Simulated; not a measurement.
Base system: Yb in the fcc (Cu type) structure (space group Fm-3m, No. 225; a = 5.0674 Å; relaxed with 0.1 eV smearing). Axes: x, y, z lie along the cube axes.

Structures relaxed with Kohn–Sham DFT with the PBEsol functional, run with PAW and 420 eV plane waves, scalar-relativistic without spin-orbit coupling, earlier PAW set.

Base:

Simulated powder pattern, Co Kα, λ = 1.79026 Å (kinematic, ideal powder, no thermal factors, no anomalous dispersion; the 10 strongest lines at most, above 2 %, up to 2θ = 90°):

```json
[
 {"2θ (°)": "35.63", "I/Imax (%)": "100", "hkl": "(111)"},
 {"2θ (°)": "41.38", "I/Imax (%)": "51", "hkl": "(200)"},
 {"2θ (°)": "59.95", "I/Imax (%)": "36", "hkl": "(220)"},
 {"2θ (°)": "71.73", "I/Imax (%)": "43", "hkl": "(311)"},
 {"2θ (°)": "75.46", "I/Imax (%)": "13", "hkl": "(222)"},
 {"2θ (°)": "89.91", "I/Imax (%)": "6.5", "hkl": "(400)"}
]
```

Perturbation: strain tensor (xx, yy, zz, yz, xz, xy) = (+0.61, +2.65, −0.83, +0.93, +0.43, −0.06) %; the atoms relax in the strained cell.

**Question.** How do the reflections move or split?

**Answer.** 
Simulated powder pattern, Co Kα, λ = 1.79026 Å (kinematic, ideal powder, no thermal factors, no anomalous dispersion; the 10 strongest lines at most, above 2 %, up to 2θ = 90°):

```csv
2θ (°),I/Imax (%),hkl
35.03,100,(111)
35.22,99,(-1 1 1)
35.45,97,(1 -1 1)
35.69,95,(1 1 -1)
40.27,70,(020)
41.12,66,(200)
41.75,63,(002)
58.79,24,(022)
58.87,24,(2 -2 0)
58.95,24,(220)
```

The indices refer to the base's conventional cell; one index is shown for lines that coincide. The space group is now P-1 (No. 2).

The state of the 4f shell was not checked for lower solutions. No phonon test of stability was made. The final runs are not spin-polarised.
